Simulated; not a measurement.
Model: beta-cristobalite SiO2(100) with geminal silanols, 2x2 cell, lowest Si atoms H-capped and held; cell 10.3 x 10.3 Å; in-plane lattice constant set by hand; about 5 Å thick over the host's atoms, 20 atoms held. All values below come from PBE-D3(BJ) (plane waves to 420 eV, PAW). Sampling: 1x1x1 k points. The slab states were run without spin polarisation. Slab thickness, cell and mesh are as stated and are not converged limits. All energies are electronic energies at 0 K, without vibrations. Each state was relaxed from one prepared geometry.

One BF3 a cell is brought to beta-cristobalite SiO2(100) with geminal silanols. Relaxed result near the molecule:

| atom | x (Å) | y (Å) | z (Å) |
|---|---|---|---|
| Si(3) | 5.317 | 5.522 | 5.711 |
| O(19) | 5.716 | 6.810 | 4.824 |
| O(40) | 1.530 | 5.143 | 6.615 |
| H(41) | 1.369 | 5.074 | 7.571 |
| O(46) | 6.578 | 10.307 | 6.662 |
| H(47) | 6.397 | 9.612 | 7.319 |
| O(48) | 6.549 | 5.206 | 6.746 |
| H(49) | 6.281 | 5.229 | 7.688 |
| O(50) | 3.979 | 5.938 | 6.660 |
| H(51) | 3.020 | 5.593 | 6.525 |
| B(a0) | 4.156 | 6.780 | 8.039 |
| F(a1) | 2.874 | 6.999 | 8.481 |
| F(a2) | 4.907 | 5.948 | 8.866 |
| F(a3) | 4.850 | 7.926 | 7.689 |

### Question
What is the adsorption energy against the free BF3 and the slab before, and how much of it is dispersion?

### Answer
-0.75 eV (negative: bound); the D3 term gives -0.20 eV of it. Bonds to the surface: O(50)-B(a0) 1.63 Å.

The cristobalite slab is an idealised model of a hydroxylated silica surface, not a relaxed bulk phase.
